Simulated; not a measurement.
Thermal properties of SiC in the zinc blende structure at 300 K from quasi-harmonic approximation (plane waves, PAW), for several functionals and conditions. The first row is the reference, at zero pressure. Another polymorph of this substance is known too; which is more stable was not tested here. Dynamical quadrupoles are not included in the interpolation of the phonons between the solved wave vectors.

```tsv
run	q mesh / k mesh	V (Å³/atom)	α_L (10⁻⁶/K)	bulk modulus B_T (GPa)	γ	C_P (J/mol/K)
LDA	6×6×6 / 12×12×12	10.23	2.4	224	0.72	27.1
LDA, coarser phonon mesh (4×4×4)	4×4×4 / 12×12×12	10.23	2.4	224	0.72	27.1
PBEsol	6×6×6 / 12×12×12	10.43	2.5	216	0.73	27.5
LDA, pressure 15 GPa	7×7×7 / 14×14×14	9.64	1.6	280	0.62	25.5
LDA, pressure 30 GPa	7×7×7 / 14×14×14	9.18	___	___	0.52	24.3
LDA, pressure 5 GPa	6×6×6 / 12×12×12	10.01	2.1	243	0.69	26.5
```

Problem. What belongs in the gaps?

Solution. 
- LDA, pressure 30 GPa, α_L (10⁻⁶/K): 1.1
- LDA, pressure 30 GPa, bulk modulus B_T (GPa): 333

The crystal is held in this phase throughout; melting and phase transitions are not modelled.

The PAW data sets were generated under PBE and serve the other functionals too.

The program is a code for electronic structure.
